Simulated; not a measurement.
Monolayer GaS under -2 % biaxial strain

Level of theory: PBE (plane waves to 420 eV, PAW).

Slab: 4 atoms; k 12x12x1, smearing 0.025 eV, dipole-corrected; all atoms relaxed; held to the start's symmetry, so lower structures may exist; no spin, no spin-orbit, no U.

| Property | Result |
|---|---|
| gap of the slab on its k-mesh | 2.65 eV |
| highest filled level below the top vacuum level | 6.35 eV |
| energy released by relaxation | 0.010 eV |
| cost | roughly 28 core-seconds |
